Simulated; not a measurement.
A stack in vacuum: HfS2 (1×1) on ZrS2 (1×1), started at parallel, no shift (ZrS2 octahedral (1T); HfS2 octahedral (1T); with S of the lower layer towards S of the upper; facing atoms over hollows or bridges; layers strained to one cell).

Levels used, each named beside its values: PBE+D3(BJ) (plane waves to 420 eV, PAW); PBE+D3(BJ) with spin-orbit coupling (plane waves to 420 eV, PAW); HSE06 (plane waves to 420 eV, PAW). Geometries and values that name no level are of the first. Values not marked SOC have no spin–orbit coupling; PBE gaps are too small against experiment. Its k-point mesh 9×9×1, Fermi–Dirac width 0.01 eV. HSE06 ran on meshes of its own (9×9×1); its edges and gaps are taken over the mesh and over extra points off it, mostly where PBE has its edges. A dipole correction is on.

Q: Predict its spacing, binding, gap and band alignment.

A: 
- gap between facing atomic planes: 2.86 Å
- step of the vacuum level across the stack (top less bottom): -0.04 eV
- in-plane strain of HfS2 against the same sheet relaxed alone: +0.9 %
- interaction energy of the frozen layers: -23.4 meV/Å²
- interaction energy without the D3 term at this geometry: +4.0 meV/Å²
- PBE gap over the mesh and listed points off it: 1.09 eV, indirect (lowest direct gap 1.67 eV)
- valence and conduction edges under the vacuum level of the lower face: 6.41 and 5.32 eV
- HSE06 gap at the same geometry: 1.89 eV
- PBE+SOC gap at the same geometry: 1.04 eV
- valence and conduction offsets, upper less lower, from the shift of the potential inside the sheets: -0.03 and +0.17 eV
- pair of offsets from the separate layers' vacuum levels: 0.00 and +0.21 eV
